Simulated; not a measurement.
# Sr2Sb (I4/mmm, No. 139): lattice constant a by level of theory

No measured value is used here.

Problem. Put these levels in order of the lattice constant a that they give for Sr2Sb (I4/mmm, No. 139), smallest first: LDA, PBE, PBE-D4, PBEsol, r²SCAN+rVV10.

Solution. LDA (4.878 Å), PBEsol (4.957 Å), PBE-D4 (4.989 Å), r²SCAN+rVV10 (5.008 Å), PBE (5.056 Å)

PBE-D4: a distance lies near a switch of the dispersion term, which can move the cell. The program's density-functional and Hartree–Fock values are scalar-relativistic unless marked +SOC, with PAW data made under PBE.
